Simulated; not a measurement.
Take SiO2 (space group P3_221, No. 154; a = 5.0222 Å, c = 5.5098 Å) as the base.

(Cell as relaxed with PBE.)

Levels (PAW): PBE (420 eV, scalar-relativistic without spin-orbit coupling); PBEsol (420 eV, spin-orbit coupling left out).

Each level relaxes its own structure.

| base | PBE | PBEsol |
|---|---|---|
| volume per atom | 13.37 Å³ | 12.83 Å³ |
| lattice parameter a | 9.491 bohr | 9.353 bohr |
| band gap | 5.68 eV | 5.72 eV |

The change: every Si is replaced by P, then cell and atoms are relaxed.

```csv
quantity,PBE,PBEsol
band gap,zero,(withheld)
shortest interatomic distance,2.977 bohr,(withheld)
```

Question: What does PBEsol give?

Answer: 
- band gap, PBEsol: zero
- shortest interatomic distance, PBEsol: 2.980 bohr

The two agree on the band gap. Neither level is exact; PBEsol is the comparison here, not a measurement.

Stability against distortions was not tested. As relaxed here, PO2 is a hypothetical phase, not in the database extracts checked. The final runs are not spin-polarised. An odd electron count without spin: PO2.
